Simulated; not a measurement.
We look at the formation energy of BeF2 (P3₁21) from the elements. Reaction: Be (hcp) + F2 (gas) → BeF2 (P3₁21). A negative value means that the right-hand side lies lower. The value is per atom of the solid.

BeF2 (P3₁21), 9 atoms in the cell, k-point mesh 12×12×8 on the run's own vectors.
```
BeF2
1.0
    4.84174     0.00000     0.00000
   -2.42087     4.19307     0.00000
    0.00000     0.00000     5.29683
Be F
3 6
Cartesian
  2.30422   0.00000   1.76561
  3.68963   1.99551   3.53122
  1.26876   2.19756   0.00000
  1.39866   1.07795   1.08658
  3.20887   0.67230   2.85219
  2.65507   2.44281   4.61780
  0.23420   1.75026   4.21025
 -1.02221   3.11512   2.44464
  0.78800   3.52077   0.67903
```

Be (hcp, P6₃/mmc), 2 atoms in the cell, k-point mesh 30×30×16 on the run's own vectors. Conventional cell: a = b = 2.2644 Å, c = 3.5629 Å, α = β = 90.00°, γ = 120.00°.

An isolated F2 molecule (singlet) in a box of 11 × 11 × 13 Å.

All numbers come from an electronic-structure code, plane waves with PAW, the program's default PAW set, cutoff 500 eV. The structures are at rest with PBE; other levels are single points on them, but for the rows marked own geometry. Neutral cells; Fermi-Dirac smearing of at most 0.10 eV in the solids, energies taken to zero width. The lattices are those relaxed with PBE, so at other levels the solids can be strained, which adds to the spread. A dispersion term (D3(BJ), or D4 for r2SCAN) was computed beside these levels and is taken off wherever the name lacks it. Static lattices, no vibrational contributions. No structure search was made; lower ones may exist.

Q: Estimate the value that r2SCAN (own geometry) returns for this input.

A: -3.50 eV/atom, for Be (hcp) + F2 (gas) → BeF2 (P3₁21).

Q: What do the other levels give, and how wide is the spread?

A: 
```json
[
 {"Functional": "r2SCAN+D4", "value (eV/atom)": "-3.51", "less r2SCAN (own geometry)": "-0.01"}
]
```

The levels shown span only 0.01 eV/atom, too little to tell them apart.
